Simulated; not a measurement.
Take PbTe in the rock salt structure (space group Fm-3m, No. 225) as the base.

```xyz
2
Lattice="0.0000 3.2210 3.2210 3.2210 0.0000 3.2210 3.2210 3.2210 0.0000" Properties=species:S:1:pos:R:3 pbc="T T T"
Te     0.0000     0.0000     0.0000
Pb     3.2210     3.2210     3.2210
```

The values are results of an electronic-structure code, PBEsol, PAW, cutoff 420 eV, no spin-orbit coupling, not measurements.

One change was made to it. Results:

```json
[
 {"quantity": "electron mass (principal values)", "base": "0.098, 0.098, 0.26 mₑ", "after": "0.094, 0.094, 0.19 mₑ"},
 {"quantity": "hole mass (principal values)", "base": "0.073, 0.073, 0.38 mₑ", "after": "0.048, 0.048, 0.25 mₑ"},
 {"quantity": "volume per atom", "base": "33.42 Å³", "after": "30.52 Å³"}
]
```

Name the change that was made.
A. P = 10 GPa
B. P = 5 GPa
C. P = 1.5 GPa
D. P = −1 GPa
E. P = 7.5 GPa

B, P = 5 GPa. For comparison, the electron mass in the other runs: P = −1 GPa gives 0.099, 0.099, 0.27 mₑ; P = 10 GPa gives 0.093, 0.093, 0.12 mₑ; P = 1.5 GPa gives 0.097, 0.097, 0.24 mₑ; P = 7.5 GPa gives 0.093, 0.093, 0.16 mₑ.

Spin-orbit coupling is missing from the scalar runs, and it is large for Pb and Te. Effective masses come from finite differences of ±0.01 Å⁻¹. No symmetry-breaking start was tried, so stability is untested.
